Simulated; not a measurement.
Levels about the gap of amorphous silicon oxynitride (Si24O36N8) (68 atoms in a cell of 948 Å³, 2.39 g/cm³; zone centre alone, so wide bands show as single levels with stretches between that a denser mesh fills), at the geometry that PBE relaxed, where it gives 0.0 GPa on a denser mesh. The participation number counts the atoms over which a state spreads; weights are charges in smoothed Voronoi cells. The levels come from a single point, so bond lengths are those of that geometry. Method of the levels: PBE, scalar-relativistic without spin-orbit coupling. Sampling: the zone centre alone; Fermi-Dirac width 0.02 eV; no spin polarisation. At PBE the levels at the filled edge of the gap are localised (band-tail or defect states), while the lowest empty level, 2.73 eV above the highest filled one at the zone centre, spreads over much of the cell.

A CHGNet melt-quench gave the starting glass, which DFT then relaxed. O and N atoms were pushed apart under 1.9 Å during the dynamics, to hinder bonds among them. The hot cell started wider than the set density and was brought back towards it in steps. It is the lowest in DFT energy of 2 quenches. It is a model cell: composition and starting density were chosen by hand, and all elements were melted together. No dispersion term was used. A short ab initio anneal came between quench and relaxation. Its density started from a set value of 2.36 and ended at 2.39 g/cm³. Cooling (nominally 600 K/ps over its main leg) ran many orders faster than in experiment, which tends to leave more defects and strain. Values belong to this one cell and scatter from quench to quench. The volume was free in the relaxation, at fixed shape. Stress components on the final sampling reach 2.8 GPa.

```json
[
 {"E - E(highest filled), eV": "-1.64", "filling": "filled", "participation number": "10.3", "largest on": "N, 3 neighbours", "weight N": "0.52", "weight O": "0.39", "weight Si": "0.09"},
 {"E - E(highest filled), eV": "-1.52", "filling": "filled", "participation number": "6.2", "largest on": "O, 2 neighbours", "weight N": "0.29", "weight O": "0.64", "weight Si": "0.07"},
 {"E - E(highest filled), eV": "-1.24", "filling": "filled", "participation number": "2.6", "largest on": "N, 2 neighbours", "weight N": "0.73", "weight O": "0.14", "weight Si": "0.13"},
 {"E - E(highest filled), eV": "-1.13", "filling": "filled", "participation number": "3.1", "largest on": "N, 2 neighbours", "weight N": "0.70", "weight O": "0.18", "weight Si": "0.12"},
 {"E - E(highest filled), eV": "-0.94", "filling": "filled", "participation number": "7.1", "largest on": "N, 3 neighbours", "weight N": "0.67", "weight O": "0.21", "weight Si": "0.12"},
 {"E - E(highest filled), eV": "-0.82", "filling": "filled", "participation number": "2.6", "largest on": "Si, 2 neighbours", "weight N": "0.03", "weight O": "0.34", "weight Si": "0.63"},
 {"E - E(highest filled), eV": "0.00", "filling": "filled", "participation number": "4.6", "largest on": "N, 3 neighbours", "weight N": "0.73", "weight O": "0.13", "weight Si": "0.14"},
 {"E - E(highest filled), eV": "2.73", "filling": "empty", "participation number": "46.7", "largest on": "Si, 2 neighbours", "weight N": "0.13", "weight O": "0.45", "weight Si": "0.42"},
 {"E - E(highest filled), eV": "2.89", "filling": "empty", "participation number": "3.3", "largest on": "Si, 2 neighbours", "weight N": "0.04", "weight O": "0.33", "weight Si": "0.63"},
 {"E - E(highest filled), eV": "3.53", "filling": "empty", "participation number": "12.5", "largest on": "Si, 4 neighbours", "weight N": "0.21", "weight O": "0.30", "weight Si": "0.49"},
 {"E - E(highest filled), eV": "4.00", "filling": "empty", "participation number": "24.6", "largest on": "Si, 4 neighbours", "weight N": "0.09", "weight O": "0.39", "weight Si": "0.52"},
 {"E - E(highest filled), eV": "4.21", "filling": "empty", "participation number": "16.2", "largest on": "Si, 4 neighbours", "weight N": "0.14", "weight O": "0.36", "weight Si": "0.50"},
 {"E - E(highest filled), eV": "4.32", "filling": "empty", "participation number": "29.7", "largest on": "Si, 4 neighbours", "weight N": "0.07", "weight O": "0.49", "weight Si": "0.43"},
 {"E - E(highest filled), eV": "4.69", "filling": "empty", "participation number": "29.3", "largest on": "Si, 4 neighbours", "weight N": "0.14", "weight O": "0.44", "weight Si": "0.42"}
]
```

Among the most localised of these is the filled level at -1.24 eV, on a N atom, which has 2 neighbours (Si 1.60 Å, Si 1.65 Å).
